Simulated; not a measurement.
Consider this model of liquid or glassy (it is in mid-quench) Nb16O40. The frame is taken from the quench, at a set temperature of 1667 K (mean kinetic temperature of the ramp that ends there 1815 K), run with the CHGNet potential and a short-range wall. O atoms were pushed apart under 1.9 Å during the dynamics, to hinder bonds among them. The volume is set by the preparation, not predicted. It is a model cell: composition and starting density were chosen by hand, and all elements were melted together. The stretch lasted under a few ps.

```yaml
crystal:
  lattice:
    - [9.42319, 0.00000, 0.00000]
    - [0.00000, 9.42319, 0.00000]
    - [0.00000, 0.00000, 9.42319]
  atoms:
    - { symbol: Nb, position: [0.06021, 0.33338, 0.15384] }
    - { symbol: Nb, position: [0.58722, 0.60820, 0.54410] }
    - { symbol: Nb, position: [0.16291, 0.26086, 0.59264] }
    - { symbol: Nb, position: [0.03585, 0.55281, 0.70962] }
    - { symbol: Nb, position: [0.47599, 0.14648, 0.41961] }
    - { symbol: Nb, position: [0.22134, 0.92194, 0.69814] }
    - { symbol: Nb, position: [0.78021, 0.70991, 0.98995] }
    - { symbol: Nb, position: [0.75807, 0.24888, 0.62979] }
    - { symbol: Nb, position: [0.93275, 0.65903, 0.34172] }
    - { symbol: Nb, position: [0.71460, 0.42398, 0.18663] }
    - { symbol: Nb, position: [0.27231, 0.78941, 0.32496] }
    - { symbol: Nb, position: [0.71513, 0.93336, 0.46628] }
    - { symbol: Nb, position: [0.41156, 0.75365, 0.90158] }
    - { symbol: Nb, position: [0.25230, 0.01563, 0.10297] }
    - { symbol: Nb, position: [0.68910, 0.04974, 0.08202] }
    - { symbol: Nb, position: [0.35903, 0.39897, 0.05678] }
    - { symbol: O, position: [0.89693, 0.60312, 0.57147] }
    - { symbol: O, position: [0.33811, 0.79993, 0.13431] }
    - { symbol: O, position: [0.70242, 0.50386, 0.00617] }
    - { symbol: O, position: [0.69053, 0.93542, 0.24745] }
    - { symbol: O, position: [0.19389, 0.92244, 0.92261] }
    - { symbol: O, position: [0.12491, 0.28199, 0.38952] }
    - { symbol: O, position: [0.22081, 0.44881, 0.17884] }
    - { symbol: O, position: [0.80580, 0.21429, 0.13804] }
    - { symbol: O, position: [0.21346, 0.41462, 0.68954] }
    - { symbol: O, position: [0.51568, 0.38826, 0.18088] }
    - { symbol: O, position: [0.12630, 0.64971, 0.37453] }
    - { symbol: O, position: [0.26021, 0.88137, 0.51934] }
    - { symbol: O, position: [0.42515, 0.64849, 0.45204] }
    - { symbol: O, position: [0.80682, 0.91306, 0.96842] }
    - { symbol: O, position: [0.04887, 0.38171, 0.97085] }
    - { symbol: O, position: [0.49362, 0.66206, 0.72920] }
    - { symbol: O, position: [0.98087, 0.32323, 0.65248] }
    - { symbol: O, position: [0.82131, 0.09657, 0.49235] }
    - { symbol: O, position: [0.30826, 0.55700, 0.92449] }
    - { symbol: O, position: [0.08734, 0.11803, 0.11010] }
    - { symbol: O, position: [0.16842, 0.93488, 0.29397] }
    - { symbol: O, position: [0.90478, 0.71147, 0.13415] }
    - { symbol: O, position: [0.32779, 0.20743, 0.98458] }
    - { symbol: O, position: [0.14542, 0.72288, 0.69738] }
    - { symbol: O, position: [0.36250, 0.19984, 0.56561] }
    - { symbol: O, position: [0.09307, 0.06814, 0.67063] }
    - { symbol: O, position: [0.90815, 0.84860, 0.41687] }
    - { symbol: O, position: [0.48788, 0.94840, 0.38962] }
    - { symbol: O, position: [0.71009, 0.60712, 0.31053] }
    - { symbol: O, position: [0.60002, 0.42201, 0.62798] }
    - { symbol: O, position: [0.58375, 0.76939, 0.98599] }
    - { symbol: O, position: [0.78637, 0.19394, 0.81571] }
    - { symbol: O, position: [0.33262, 0.12470, 0.27239] }
    - { symbol: O, position: [0.93289, 0.45088, 0.26562] }
    - { symbol: O, position: [0.87824, 0.61135, 0.84016] }
    - { symbol: O, position: [0.63522, 0.27438, 0.41599] }
    - { symbol: O, position: [0.59825, 0.10377, 0.60225] }
    - { symbol: O, position: [0.50361, 0.03906, 0.06246] }
    - { symbol: O, position: [0.69639, 0.76800, 0.56628] }
    - { symbol: O, position: [0.41366, 0.92209, 0.78869] }
```

Computed with PBE, scalar-relativistic without spin-orbit coupling (plane waves to 420 eV, PAW). Sampling: the zone centre alone; Fermi-Dirac width 0.1 eV; no spin polarisation.

**Question.** What static pressure (without the ions' kinetic part) does the frame have on this sampling and cutoff?

**Answer.** -3.06 GPa

**Question.** List the forces that the calculation returns.

**Answer.** 
```
atom     Fx     Fy     Fz
----  -----  -----  -----
Nb1   -1.43  -3.69  -0.15
Nb2   -2.82  -3.03   2.15
Nb3   -1.27  -2.36  -5.19
Nb4   -1.50  -0.12  -0.37
Nb5   -0.33   0.74  -0.33
Nb6   -0.78   0.28   1.66
Nb7    1.79   0.89  -2.98
Nb8   -1.59  -1.16   2.30
Nb9   -1.45   2.29   1.76
Nb10   0.47  -0.58   0.95
Nb11   3.14  -2.48   2.72
Nb12  -0.73   3.48  -2.90
Nb13  -0.08  -1.34  -2.86
Nb14   0.45   2.46  -0.87
Nb15   2.81  -1.90   0.46
Nb16  -0.60  -1.48  -4.13
O17    2.18  -1.30  -1.02
O18    0.09  -0.05  -0.18
O19    0.11  -0.63   2.41
O20    1.47   1.03  -0.40
O21    0.75  -0.65   1.17
O22    0.27  -0.04   2.16
O23    0.66   0.75   1.27
O24   -1.65   2.37   0.35
O25    0.06   3.74   1.11
O26    0.21   0.11  -0.23
O27    0.47  -0.03  -0.79
O28    1.10  -0.48  -1.05
O29   -0.20  -0.01  -1.18
O30   -0.90  -0.10   0.14
O31   -0.28   0.31   1.09
O32   -0.40   0.63   1.24
O33   -3.31   1.62  -0.03
O34    1.95   0.06   0.74
O35    1.95  -0.15   1.75
O36   -0.45   1.15   0.36
O37   -2.28   1.52  -1.49
O38    1.11  -0.53   2.17
O39   -0.25   3.19   1.30
O40   -0.98  -1.05   1.05
O41   -1.70   0.23   1.01
O42    1.17   0.32   0.15
O43   -0.46  -2.33  -1.18
O44    1.31  -0.90   1.41
O45    0.16  -2.12   0.24
O46    2.34   0.23  -0.46
O47   -0.31  -0.75   0.88
O48   -1.45   0.76  -2.79
O49    1.04   0.96  -1.08
O50   -1.52  -0.08  -0.86
O51    1.10   0.80   0.17
O52   -0.07   0.66  -2.47
O53    1.12  -2.05   0.13
O54   -0.53   0.26  -0.49
O55    0.67   1.16   1.61
O56   -0.63  -0.60  -0.47
```
(forces in eV/Å)
